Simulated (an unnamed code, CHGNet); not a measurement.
For YOF (R-3m, No. 166, 6 atoms in the cell; start mp-3637), the machine-learned potential CHGNet 0.3.0 (trained on PBE and PBE+U data) gives:

- equilibrium lattice constant a: 3.829 Å
- c axis length: 19.186 Å

Problem. What does PBEsol (PAW; the unnamed code) give for the same quantities?

Solution. 
- lattice constant a: 3.774 Å (falls by 1.4 %)
- lattice parameter c: 18.819 Å (decreases by 1.9 %)

Changes are worked out from the printed values.

Unless a cell is named, each level is at its own relaxed cell (CHGNet 0.3.0 13.53, PBEsol 12.90 Å³/atom).

Caveats: the relaxation could not lower the start's symmetry, so the cell can be a saddle point above a distorted one (CHGNet 0.3.0, PBEsol). The unnamed code's density-functional and Hartree–Fock values are scalar-relativistic unless marked +SOC, with PAW data made under PBE.

A start named mp-… is a Materials Project structure, which need not be a measured phase.
